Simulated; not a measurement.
**MgO: energy against strain**

MgO (rock salt, Fm-3m, 9.621 Å³/atom at rest, cube axes along x, y and z) under a strain ε along a cube axis (axis z), the other axes held. PBE in a plane-wave DFT program (PAW, default set), 420 eV, 13×13×13 Γ-centred mesh, Fermi-Dirac smearing 0.05 eV; ions are relaxed within the symmetry of each cell.

Here s stands for strain and y for E less E0.

```csv
strain (%),E less E0 (meV/atom)
-3.00,?
-1.50,1.95
-1.00,0.87
-0.50,0.22
0.00,0.00
0.50,0.20
1.00,0.76
1.50,1.69
```

The 7 complete rows are fitted with a parabola, y against s. Least squares gives y = 0.006 - 0.0729·s + 0.8067·s². Residuals (row less fit): 0.020, -0.016, -0.024, -0.006, 0.029, 0.020, -0.022; standard error 0.027 (degrees of freedom: 4). Twice the quadratic coefficient over the volume, 2 × 0.8067 meV × 10⁴ × 0.1602 / 9.621 Å³, is the elastic constant C11 = 269 ± 4 GPa.

Question: What does the fit predict for y at s = -3.00, and how far is the calculated value from it?

Answer: y = 0.006 - 0.0729 × (-3.0) + 0.8067 × (-3.0)² = 7.485 meV/atom. The calculation gives 8.22 meV/atom, 0.735 meV/atom above the prediction (8.9 % of the range of y in the table). The row lies outside the fitted rows, so this is an extrapolation. From the scatter of the fitted rows alone, a prediction at this place has a standard error of 0.104 meV/atom, so the miss is 7.1 times that.

One order more, fitted to all 13 runs of the series, follows each within 0.02, so the miss is the next term of a smooth law. Rows are the converged runs of the series near zero and its far end; series whose fitted rows scatter by over a few per cent of the range, as at a crossing or softening among them, aren't shown in this form. Most that stay on the fit to the last digits aren't either.
